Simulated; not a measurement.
Functionals compared on H on the 1x1 (10-10) surface of wurtzite GaN (cut with top plane Ga + N), one in a 2x1 cell, started at the site 'top Ga #2', in the program (plane waves, PAW). The structure was relaxed with PBE, in which H moved about 2.6 Å sideways and ended bridging two Ga atoms (1.98 Å from each); the other rows are single points on it, each with its references at the same level. Cutoff 420 eV (500 eV for r2SCAN). The points keep PBE's geometry, so the relaxation of a polaron and the settling of charge on one site are left out.

Host crystal: wurtzite GaN, with a band gap (PBE, scalar-relativistic without spin-orbit coupling).

Slab: 33 atoms, 9.3 Å thick at the start under the adsorbate (thin: gaps and levels are the slab's own); k 3x4x1, smearing 0.01 eV, dipole-corrected; 16 atoms held, the rest relaxed; symmetry of the start imposed; spin-polarised, ending with about 1.0 μB a cell; orders that need a larger cell were not tried, no spin-orbit, no U, no dispersion correction. It is one chosen start, not shown to be the lowest state of the adsorbate. These notes are the PBE run's. RPBE: The program's check for a lower electronic state was not made. r2SCAN: The program's check for a lower electronic state was not made. Adsorption energies are against ½ H2(g). A negative adsorption energy means that the adsorbate is more stable on the surface than in its reference.

| functional | adsorption energy (eV) | magnetic moment of the cell (μB) |
|---|---|---|
| PBE | 1.78 | 1.00 |
| RPBE | 1.85 | 1.00 |
| r2SCAN | … | 1.00 |

Problem. Some entries are withheld; supply them.

Solution. 
- r2SCAN, adsorption energy (eV): 1.85

The program is a first-principles code.
